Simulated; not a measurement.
What Be on a Ca site, symmetric start does to CaF2

Take an 18-atom supercell of CaF2 in the fluorite structure (space group Fm-3m, No. 225; a = 5.511 Å) at its relaxed geometry as the base.

Perturbation: one Ca atom is replaced by Be, atoms relaxed at fixed cell.

Method: Kohn–Sham DFT with the PBE functional, run with PAW and 420 eV plane waves, without spin-orbit coupling. Γ-centred 5×4×5 mesh, Fermi–Dirac width 0.01 eV.

The gap of the supercell decreases by 1.066 eV, from 7.14 eV to 6.08 eV and the total moment of the cell is 0.0 μB. The energy gained by relaxation comes out as 1.76 eV and the largest displacement of a host atom from its site in the perfect cell is 0.72 Å. The mean distance from the defect site to its nearest host atoms falls by 0.14 Å (2.39 Å → 2.25 Å). This mean hides a split: Be binds four F atoms at 1.74 Å, and the others of the original eight stay much farther away.

Cost of the whole job for the changed cell (relaxation, final SCF and bands): about 23 core-minutes (a rough figure).

The cell is small, so the values are those of an ordered compound at a high defect concentration; dilute-limit values will differ. The defect started on the symmetric site and kept its symmetry, so it may sit on a saddle: inversion symmetry holds the four close F atoms in one plane with Be, which usually prefers a tetrahedron. The defect cell was run spin-polarised and ends non-magnetic, as expected for closed-shell ions.
